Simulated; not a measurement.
Consider a (001) superlattice of 6 double layers of CdTe and 6 of HgTe (both in the zinc blende type), in-plane lattice that of CdTe strained by +3 %; the cell holds Cd6Te12Hg6. Offsets are the edge of HgTe less that of CdTe.

Methods: PBE (plane waves to 420 eV, PAW); HSE06 (plane waves to 420 eV, PAW); HSE06 with spin-orbit coupling (plane waves to 420 eV, PAW). Geometries and values that name no level are of the first. Values not marked SOC have no spin–orbit coupling. Its k-point mesh 7×7×1, Fermi–Dirac width 0.01 eV. HSE06 ran on meshes of its own (4×4×1, 4×4×3); its edges and gaps are taken over the mesh and over extra points off it, mostly where PBE has its edges.

**Question.** Predict its period, gap and band alignment.

**Answer.** period: 38.35 Å
in-plane lattice vector: 4.820 Å
strain of bulk CdTe held on this lattice, in plane and along the normal: +3.01 %, then -3.95 %
strain of bulk HgTe held on this lattice, in plane and along the normal: +2.49 %, then -3.41 %
PBE gap of the superlattice over the mesh and listed points off it: 0.07 eV
HSE06 gap of the superlattice over the mesh and listed points off it: 0.30 eV
HSE06+SOC gap of the superlattice over the mesh and listed points off it: 0.08 eV
valence offset with the HSE06 line-up: +0.46 eV
valence offset (HSE06+SOC): +0.46 eV
conduction offset (HSE06+SOC): -0.44 eV
alignment (HSE06+SOC): type I (straddling) by the order of the edges alone; bulk HgTe has an inverted band order, for which this pair is often called type III
